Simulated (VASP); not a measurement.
**PbO: band gap against strain**

PbO (litharge, P4/nmm, 22.430 Å³/atom and stress up to 0.07 GPa in the relaxed cell, c along z) under a strain ε along c (axis z), the other axes held. PBE in VASP (plane waves, PAW), 600 eV, 8×8×6 Γ-centred mesh, Gaussian smearing 0.05 eV; ions are relaxed, or left where forces stay under 0.02 eV/Å, within the symmetry of each cell. Against the start cell, which lies near the measured one, the relaxed cell differs by 12.8 % in volume and 8.6 % in c; the values below rest on it. Gaps are the smallest on the run's k-mesh, which can miss an edge that lies off it, without spin-orbit coupling; in all rows the valence edge lies at about 0.2 Å⁻¹ from Γ and the conduction edge at about 1.1 Å⁻¹ from Γ.

Here s stands for strain and Eg for gap.

```csv
strain (%),gap (eV)
-3.00,?
-1.50,1.62
-1.00,1.64
-0.50,1.66
0.00,1.68
```

Taking a straight line for Eg over the 4 complete rows: Means: s -0.75000, Eg 1.650. About the means, the sum of products is 0.050000 and the sum of squares of s is 1.2500; the slope is their ratio. Least squares gives Eg = 1.680 + 0.0400·s. Residuals (row less fit): 0.000, 0.000, 0.000, 0.000; standard error 0.000 (degrees of freedom: 2). Over these rows the gap moves by about 4 eV per unit strain; the rounding of the gaps, not the zero scatter, limits this slope.

Predict the withheld Eg at s = -3.00 from the fit, and compare with the calculation.

Eg = 1.680 + 0.0400 × (-3.0) = 1.560 eV. The calculation gives 1.55 eV, 0.010 eV below the prediction (7.7 % of the range of Eg in the table). The row lies outside the fitted rows, so this is an extrapolation. The gaps are rounded to 0.01 eV, so a difference of this size doesn't show a real departure from the line.

With Pb, Bi, Tl or Hg spin-orbit coupling can change a gap markedly, most where the band edges have heavy-atom p character. For PbO: without a dispersion term in the relaxation, distances and binding between the weakly bound layers, chains or molecules are unreliable, and so is what depends on them. Spin-orbit coupling is left out, which can shift this property for PbO. Rows are the converged runs of the series near zero and its far end, less any whose ions stayed unrelaxed beside relaxed ones; series whose fitted rows scatter by over a few per cent of the range, as at a crossing or softening among them, aren't shown in this form. Most that stay on the fit to the last digits aren't either.
